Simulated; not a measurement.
# Element substitutions in W2C

The reference is W2C (space group P-3m1, No. 164; a = 3.035 Å, c = 4.656 Å).

Each row replaces one element on all its sites; cell and atoms are relaxed.

All numbers come from PBE-D3(BJ) (PAW; 420 eV plane waves; scalar-relativistic without spin-orbit coupling).

```
variant  c/a ratio  shortest interatomic distance
-------  ---------  -----------------------------
base         1.534                        2.117 Å
C → Pb           …                              …
C → S        2.118                        2.514 Å
C → Mo       2.118                              …
```

Task: Some entries are withheld; estimate them.

Result: 
- C → Pb, c/a ratio: 2.177
- C → Pb, shortest interatomic distance: 2.508 Å
- C → Mo, shortest interatomic distance: 2.705 Å

No phonon test of stability was made. As relaxed here, PbW2, W2S and MoW2 are hypothetical phases, not in the database extracts checked. All final runs are without spin polarisation. PbW2, W2S and MoW2 changed shape or symmetry markedly on relaxing and may have left the parent's structure type. W2S has a high density of states at the Fermi level and may be magnetic at this level. The D3 term's C6 switches between coordination references near this geometry, which can add small steps to energies.
